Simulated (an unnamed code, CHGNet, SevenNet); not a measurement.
## ZrGe₂ (model structure, started from the AlB2 type, P6/mmm, No. 191, 3 atoms in the cell): properties by level of theory

| level (code) | lattice constant a (Å) | lattice parameter c (Å) |
|---|---|---|
| CHGNet 0.3.0 | 4.448 | 3.203 |
| SevenNet-0 | 4.401 | 3.417 |
| SevenNet-l3i5 | 4.429 | 3.477 |
| PBEsol (unnamed code) | 4.321 | 3.439 |

Caveats: the cell moved over 20 % in volume from its start (CHGNet 0.3.0, SevenNet-0, SevenNet-l3i5). The unnamed code's density-functional and Hartree–Fock values are scalar-relativistic unless marked +SOC, with PAW data made under PBE.

Computed values are for the static lattice.

A model structure was made by putting elements into a prototype or built by hand; it is no filed structure, need not be a known phase, and can be a saddle point held by its symmetry.

The unnamed code is a program for electronic structure.
